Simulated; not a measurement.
Consider a (110) superlattice of 7 layers of Sn and 7 of CdTe (both in the zinc blende type), in-plane lattice that of Sn strained by -3 %; the cell holds Sn14Cd7Te7; the substrate's cell, relaxed on its own mesh, departs from cubic by 0.1 %. Offsets are the edge of CdTe less that of Sn.

Values marked by level come from PBE (plane waves to 420 eV, PAW); r2SCAN (plane waves to 500 eV, PAW); HSE06 (plane waves to 420 eV, PAW); HSE06 with spin-orbit coupling (plane waves to 420 eV, PAW). Geometries and values that name no level are of the first. Values not marked SOC have no spin–orbit coupling. Its k-point mesh 7×5×1, Fermi–Dirac width 0.01 eV. HSE06 ran on meshes of its own (4×3×1, 5×3×4, 4×3×4); its edges and gaps are taken over the mesh and over extra points off it, mostly where PBE has its edges.

Problem. Predict its period, gap and band alignment.

Solution. 
```
Item                                                                                                   Result
------------------------------------------------------------------------  -----------------------------------
period                                                                                                33.62 Å
in-plane lattice vector                                                                               4.569 Å
strain of bulk Sn held on this lattice, in plane and along the normal         -2.95 and -3.09 %, then +2.25 %
strain of bulk CdTe held on this lattice, in plane and along the normal       -2.36 and -2.50 %, then +2.29 %
PBE gap of the superlattice over the mesh and listed points off it        closed, bands overlapping by 0.3 eV
HSE06 gap of the superlattice over the mesh and listed points off it                            under 0.05 eV
r2SCAN gap of the superlattice over the mesh and listed points off it     closed, bands overlapping by 0.2 eV
HSE06+SOC gap of the superlattice over the mesh and listed points off it                        under 0.05 eV
valence offset with the HSE06 line-up                                                                -1.14 eV
valence offset (HSE06+SOC)                                                                           -0.89 eV
```
